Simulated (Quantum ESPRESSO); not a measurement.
# A self-consistent single point of Co₄TeO₈ (P-1, 13 atoms in the cell) with Quantum ESPRESSO

Method of the run: PBEsol+U, PSlibrary PAW (PBE) pseudopotentials (plane waves; Quantum ESPRESSO).

Input as run:

```fortran
&CONTROL
    calculation = 'scf'
    prefix = 'pwscf'
    outdir = './work'
    pseudo_dir = './'
    tprnfor = .true.
    tstress = .true.
/
&SYSTEM
    ibrav = 0
    nat = 13
    ntyp = 3
    ecutwfc = 55
    ecutrho = 330
    occupations = 'smearing'
    smearing = 'fermi-dirac'
    degauss = 0.0036749
    nspin = 2
    starting_magnetization(1) = 0.333
    input_dft = 'pbesol'
/
&ELECTRONS
    conv_thr = 1.0d-9
    mixing_beta = 0.3
/
ATOMIC_SPECIES
Co    58.9332  Co.pbe-n-kjpaw_psl.1.0.0.UPF
Te   127.6000  Te.pbe-n-kjpaw_psl.1.0.0.UPF
O     15.9990  O.pbe-n-kjpaw_psl.0.1.UPF
ATOMIC_POSITIONS {crystal}
Co    0.000000000    0.500000000    0.500000000
Co    0.500000000    0.500000000    0.500000000
Co    0.000000000    0.000000000    0.000000000
Co    0.000000000    0.000000000    0.500000000
Te    0.500000000    0.500000000    0.000000000
O     0.502180000    0.290980000    0.741000000
O     0.497820000    0.709020000    0.259000000
O     0.937670000    0.751840000    0.690100000
O     0.062330000    0.248160000    0.309900000
O     0.500540000    0.266190000    0.217820000
O     0.499460000    0.733810000    0.782180000
O     0.955980000    0.745310000    0.240310000
O     0.044020000    0.254690000    0.759690000
K_POINTS {automatic}
3 3 3  0 0 0
CELL_PARAMETERS {angstrom}
   5.887564000     0.000000000     0.000000000
  -2.828379000     5.173254000     0.000000000
  -2.731156000    -1.797441000     4.976401000
HUBBARD {ortho-atomic}
U Co-3d 3.32
```

Output, abridged:

```
     file Co.pbe-n-kjpaw_psl.1.0.0.UPF: wavefunction(s)  4S 3D renormalized
     file Te.pbe-n-kjpaw_psl.1.0.0.UPF: wavefunction(s)  5S 5P renormalized
     file O.pbe-n-kjpaw_psl.0.1.UPF: wavefunction(s)  2P renormalized

     Message from routine setup:
     using ibrav=0 with symmetry is DISCOURAGED, use correct ibrav instead
     G-vector sticks info
     --------------------
     sticks:   dense  smooth     PW     G-vecs:    dense   smooth      PW
     Sum        2859    1909    557               103593    56395    8817

     bravais-lattice index     =            0
     lattice parameter (alat)  =      11.1259  a.u.
     unit-cell volume          =    1022.8487 (a.u.)^3
     number of atoms/cell      =           13
     number of atomic types    =            3
     number of electrons       =        90.00
     number of Kohn-Sham states=           54
     kinetic-energy cutoff     =      55.0000  Ry
     charge density cutoff     =     330.0000  Ry
     scf convergence threshold =      1.0E-09
     mixing beta               =       0.3000
     number of iterations used =            8  plain     mixing
     Exchange-correlation= PBESOL
                           (   1   4  10   8   0   0   0)
     Hubbard projectors: ortho-atomic
     Hubbard parameters of DFT+U (Dudarev formulation) in eV:
     U(Co-3d) =  3.3200

     crystal axes: (cart. coord. in units of alat)
               a(1) = (   1.000000   0.000000   0.000000 )
               a(2) = (  -0.480399   0.878675   0.000000 )
               a(3) = (  -0.463886  -0.305295   0.845239 )

     reciprocal axes: (cart. coord. in units 2 pi/alat)
               b(1) = (  1.000000  0.546731  0.746297 )
               b(2) = ( -0.000000  1.138078  0.411066 )
               b(3) = (  0.000000 -0.000000  1.183097 )

     ./Co.pbe-n-kjpaw_psl.1.0.0.UPF
     Pseudo is Projector augmented-wave + core cor, Zval =  9.0
     Shape of augmentation charge: PSQ
   [... lines left out ...]
        k(   10) = (   0.3333333   0.5616029   0.7801531), wk =   0.0740741
        k(   11) = (   0.3333333   0.5616029  -0.0085781), wk =   0.0740741
        k(   12) = (   0.3333333  -0.1971155   0.1117438), wk =   0.0740741
        k(   13) = (   0.3333333  -0.1971155   0.5061094), wk =   0.0740741
        k(   14) = (   0.3333333  -0.1971155  -0.2826218), wk =   0.0740741

     Dense  grid:   103593 G-vectors     FFT dimensions: (  72,  72,  72)

     Smooth grid:    56395 G-vectors     FFT dimensions: (  54,  54,  54)

     Initial potential from superposition of free atoms

     starting charge      89.9987, renormalised to      90.0000

     STARTING HUBBARD OCCUPATIONS:

     =================== HUBBARD OCCUPATIONS ===================
     ------------------------ ATOM    1 ------------------------
     Tr[ns(  1)] (up, down, total) =   5.00000  2.00000  7.00000
     Atomic magnetic moment for atom   1 =   3.00000
     SPIN  1
     eigenvalues:
       1.000  1.000  1.000  1.000  1.000
     SPIN  2
     eigenvalues:
       0.400  0.400  0.400  0.400  0.400
   [... 3 blocks of this kind left out ...]

     Number of occupied Hubbard levels =   28.0000

     Atomic wfc used for Hubbard projectors are orthogonalized
     Self-consistent Calculation

     iteration #  1     ecut=    55.00 Ry     beta= 0.30
     Davidson diagonalization with overlap
     ethr =  1.00E-02,  avg # of iterations =  2.4

     =================== HUBBARD OCCUPATIONS ===================
     ------------------------ ATOM    1 ------------------------
     Tr[ns(  1)] (up, down, total) =   4.98581  1.39114  6.37694
     Atomic magnetic moment for atom   1 =   3.59467
     SPIN  1
     eigenvalues:
       0.995  0.997  0.997  0.998  0.999
     SPIN  2
     eigenvalues:
       0.125  0.142  0.291  0.400  0.435
   [... 3 blocks of this kind left out ...]

     Number of occupied Hubbard levels =   27.3565

     total energy              =   -1322.65818346 Ry
     estimated scf accuracy    <       3.79002229 Ry

     total magnetization       =    14.00 Bohr mag/cell
     absolute magnetization    =    14.04 Bohr mag/cell

     iteration #  2     ecut=    55.00 Ry     beta= 0.30
     Davidson diagonalization with overlap
     ethr =  4.21E-03,  avg # of iterations =  2.0

   [... lines left out ...]

     total magnetization       =    10.00 Bohr mag/cell
     absolute magnetization    =    10.22 Bohr mag/cell

     iteration # 61     ecut=    55.00 Ry     beta= 0.30
     Davidson diagonalization with overlap
     ethr =  2.02E-12,  avg # of iterations =  3.3

     Magnetic moment per site  (integrated on atomic sphere of radius R)
     atom   1 (R=0.132)  charge=  6.1708  magn=  2.4981
     atom   2 (R=0.132)  charge=  6.1635  magn=  1.7736
     atom   3 (R=0.132)  charge=  6.1787  magn=  2.4887
     atom   4 (R=0.132)  charge=  6.1624  magn=  1.7625
     atom   5 (R=0.136)  charge=  1.0423  magn= -0.0025
     atom   6 (R=0.132)  charge=  5.1837  magn=  0.0335
     atom   7 (R=0.132)  charge=  5.1837  magn=  0.0335
     atom   8 (R=0.132)  charge=  5.1925  magn=  0.0552
     atom   9 (R=0.132)  charge=  5.1925  magn=  0.0552
     atom  10 (R=0.132)  charge=  5.2023  magn=  0.1391
     atom  11 (R=0.132)  charge=  5.2023  magn=  0.1391
     atom  12 (R=0.132)  charge=  5.2108  magn=  0.0371
     atom  13 (R=0.132)  charge=  5.2108  magn=  0.0371
     End of self-consistent calculation

     =================== HUBBARD OCCUPATIONS ===================
     ------------------------ ATOM    1 ------------------------
     Tr[ns(  1)] (up, down, total) =   4.97849  2.25676  7.23525
     Atomic magnetic moment for atom   1 =   2.72173
     SPIN  1
     eigenvalues:
       0.994  0.994  0.996  0.997  0.998
     SPIN  2
     eigenvalues:
       0.043  0.107  0.136  0.982  0.989
   [... 3 blocks of this kind left out ...]

     Number of occupied Hubbard levels =   28.8414

 ------ SPIN UP ------------

          k = 0.0000 0.0000 0.0000 (  7055 PWs)   bands (ev):

   -14.0705 -12.0283 -11.7509 -11.4635 -11.3256 -11.2151 -10.9523 -10.7138
    -3.8362  -0.9745  -0.1401   0.0092   0.0107   0.2425   0.5329   0.6295
     0.6765   1.0401   1.2521   1.4846   1.9200   2.0380   2.3124   2.4279
     2.4769   2.6110   2.7182   2.8344   3.0909   3.1496   3.2466   3.2557
     3.4400   3.5273   3.6236   3.6714   3.7730   3.8400   4.0112   4.1166
     4.3892   4.8076   4.9576   4.9582   5.2439   5.2608   6.6694   6.7759
     6.8154   7.0741   7.8189   8.1808   8.7798  11.6224

          k = 0.0000 0.0000 0.3944 (  7047 PWs)   bands (ev):

   -13.8841 -12.4090 -11.8867 -11.4463 -11.1809 -11.1275 -11.0587 -10.5994
    -3.4142  -0.6728  -0.3373  -0.1346   0.0672   0.2033   0.4529   0.7102
     1.0310   1.0963   1.2586   1.5288   1.6366   1.8710   2.1464   2.3487
     2.3998   2.4239   2.5319   2.6170   2.9367   2.9695   3.1105   3.1546
     3.5563   3.7075   3.8229   3.8525   3.8994   4.0824   4.2784   4.4159
     4.4662   4.6868   4.7445   4.9681   5.1469   5.4723   6.2070   6.3531
     6.3875   6.5353   7.6643   8.0918   9.5953  12.1574

   [... 12 blocks of this kind left out ...]

 ------ SPIN DOWN ----------

          k = 0.0000 0.0000 0.0000 (  7055 PWs)   bands (ev):

   -13.9570 -11.9523 -11.5676 -11.2123 -11.1729 -10.9846 -10.8365 -10.4699
    -3.7224  -0.3453   0.1131   0.3598   0.4719   0.7179   1.0987   2.3162
     2.7435   2.7598   2.9635   3.0133   3.1469   3.2777   3.4430   3.4621
     3.8270   4.0101   4.0887   4.2374   4.2879   4.6374   4.8671   4.8843
   [... lines left out ...]
     the Fermi energy is     7.2455 ev
!    total energy              =   -1323.97886119 Ry
     total magnetization       =    10.00 Bohr mag/cell
     absolute magnetization    =    10.22 Bohr mag/cell
   [... lines left out ...]

     atom    1 type  1   force =     0.00000000    0.00000000    0.00000000
     atom    2 type  1   force =     0.00000000    0.00000000    0.00000000
     atom    3 type  1   force =     0.00000000    0.00000000    0.00000000
     atom    4 type  1   force =     0.00000000    0.00000000    0.00000000
     atom    5 type  2   force =     0.00000000    0.00000000    0.00000000
     atom    6 type  3   force =     0.01320936   -0.00288667   -0.01142162
     atom    7 type  3   force =    -0.01320936    0.00288667    0.01142162
     atom    8 type  3   force =     0.00161074   -0.00078701    0.00085588
     atom    9 type  3   force =    -0.00161074    0.00078701   -0.00085588
     atom   10 type  3   force =     0.00290522   -0.01329833    0.00747701
     atom   11 type  3   force =    -0.00290522    0.01329833   -0.00747701
     atom   12 type  3   force =     0.00491285    0.00689415    0.01016327
     atom   13 type  3   force =    -0.00491285   -0.00689415   -0.01016327

     Total force =     0.038298     Total SCF correction =     0.000028

          total   stress  (Ry/bohr**3)                   (kbar)     P=        6.68
   0.00002926  -0.00002277  -0.00001594            4.30       -3.35       -2.35
  -0.00002277   0.00003588  -0.00002174           -3.35        5.28       -3.20
  -0.00001594  -0.00002174   0.00007105           -2.35       -3.20       10.45

   JOB DONE.
```

The run converged in 61 iterations. The off-diagonal (shear) stresses are affected by a known fault with PAW in this code and shouldn't be relied on.

The starting cell comes from a database of computed structures (which also holds hypothetical and non-ambient phases and stackings), without a prior relaxation at this level. Its lattice was rescaled by a random factor within 2.5 % of one. The magnetic order is the one reached from the typed start; others were not searched systematically. With U or open f shells several self-consistent states can exist.

Cost on one core of a shared machine: roughly 30 min.
